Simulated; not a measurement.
Cost against accuracy: basis.ecutwfc for the (101) slab of WC (cut from a parent of space group no. 187; 8 atoms in the cell)

Cell: a = 2.9166 Å, b = 4.0705 Å, c = 15.9761 Å, α = 90.00°, β = 90.00°, γ = 110.99°.

Computed with PBE, harder PAW files (source: dft) (plane waves).

Base settings: basis.ecutwfc = 820 eV; kpoints.mp_grid.grid = 10 7 1; hamiltonian.xc = pbe; hamiltonian.pseudopotentials = {kind: paw, source: dft}; scf.occupations.method = fermi_dirac; scf.occupations.width = 0.136 eV.

Misses are taken against the tightest run, 1435 eV, which need not be fully converged itself. The energy is the free energy per atom.

The count of work is k-points × plane waves × bands × iterations; it is no time, and leaves out set-up, grids and terms that scale otherwise. Core times come from one kind of shared machine and are given to one figure; runs under 30 s give none.

The starting cell comes from a database of computed structures (which also holds hypothetical and non-ambient phases and stackings), without a prior relaxation at this level. The slab is cut from that crystal, and its faces are unrelaxed. Its atoms were displaced at random. Spin polarisation is off. In the base run, forces exceed 1 eV/Å.

| basis.ecutwfc | energy less reference (meV/atom) | largest difference in the force on any atom (eV/Å) | count of work / reference | core time / reference (rough) |
|---|---|---|---|---|
| 330 eV | 81165.02 | 10.377 | 0.11 | 0.1 |
| 410 eV | 9991.80 | 1.096 | 0.15 | 0.2 |
| 490 eV | 1272.15 | 0.084 | 0.20 | 0.2 |
| 575 eV | 112.51 | 0.006 | 0.25 | 0.2 |
| 655 eV | 6.72 | 0.001 | 0.31 | 0.3 |
| 740 eV | 0.94 | 0.000 | 0.37 | 0.3 |
| 820 eV | 0.67 | 0.000 | 0.44 | 0.4 |
| 945 eV | 0.44 | 0.000 | 0.54 | 0.5 |
| 1065 eV | 0.26 | 0.000 | 0.64 | 0.5 |
| 1230 eV | 0.13 | 0.000 | 0.80 | 0.7 |
| 1435 eV | 0.00 | 0.000 | 1.0 | 1 |

Coarsest setting among those run that, with all tighter ones, holds the energy within 2 meV/atom of the reference: 740 eV, off by 0.94 meV/atom; it needs 0.37 of the reference's count of work and about 0.3 of the reference's time.

Coarsest setting among those run that, with all tighter ones, holds the energy within 0.5 meV/atom of the reference: 945 eV, off by 0.44 meV/atom; its saving against the reference is no more than about a factor of 2 in the count of work.

The step from 410 eV to 820 eV: it takes the miss in the energy from 10000 to 0.67 meV/atom, for 2.8 times the count of work and roughly 3 times the time.

Keys are those of the program.
